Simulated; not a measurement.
# Pulling apart fcc Rh on a (111) plane

A periodic column of 6 atoms of fcc Rh on a (111) plane, 13.3 Å high with a cross-section of 6.35 Å², is opened rigidly by δ between two planes (Rh and Rh) that lie 2.21 Å apart in the crystal; no atom relaxes. E is the energy per area over the closed crystal. It reaches 4.13 J/m² at δ = 3.5 Å and 4.145 J/m² at 7 Å, which is taken as W, the work of separation into unrelaxed faces. Rose's binding relation, made for metals, has E = W·[1 - (1 + t)·exp(-t)] with t = δ/λ, so each row gives a t, and t should be a line through zero in δ. At large t a small error in W moves t much: 1 % in W is about 0.05 at t = 3. Method: PBE (plane waves to 420 eV, PAW). All rows share a 18×18×4 k mesh and Fermi-Dirac smearing of 0.1 eV (energies taken to zero smearing), without spin polarisation or spin-orbit coupling.

| δ (Å) | t | E (J/m²) |
|---|---|---|
| 0.30 | 0.63 | 0.546 |
| 0.45 | 0.95 | 1.014 |
| 0.60 | 1.26 | 1.495 |
| 0.80 | 1.69 | 2.089 |
| 1.00 | 2.12 | 2.593 |
| 1.70 | ? | ? |

Taking a straight line for t over the 5 complete rows: With u = δ - 0.63, the rows have u = -0.33000, -0.18000, -0.03000, 0.17000, 0.37000. Means: u 0, t 1.330. About the means, the sum of products is 0.65500 and the sum of squares of u is 0.30800; the slope is their ratio. Least squares gives t = 1.330 + 2.127·u. Residuals (row less fit): 0.002, 0.003, -0.006, -0.002, 0.003; standard error 0.005 (degrees of freedom: 3). The slope gives λ = 0.47 Å, and the line's value at δ = 0 is -0.01, where the relation has zero. The relation's largest opening stress is W/(e·λ) = 4.145/(2.718 × 0.47) × 10 = 32 GPa; the steepest step between computed openings has 32 GPa.

### Question
What does the fit predict for t at δ = 1.70, and how far is the calculated value from it?

### Answer
u = 1.07000, so t = 1.330 + 2.127 × 1.07000 = 3.606. The calculation gives 3.66, 0.054 above the prediction (1.8 % of the range of t in the table). The row lies outside the fitted rows, so this is an extrapolation.

 Openings of 0.15, 1.3, 2.2 and 2.8 Å were run too and aren't shown. Only series are tabulated where E rises all the way to W of 0.6 J/m² or more and the shown t lie near a line through zero, so the table doesn't show how often the relation holds.

In energy, the predicted t means E = 4.145 × [1 - (1 + 3.61)·exp(-3.61)] = 3.63 J/m², against 3.65 J/m² from the run.

Each row is one calculation, so residuals can be the form's limits or numerical noise.
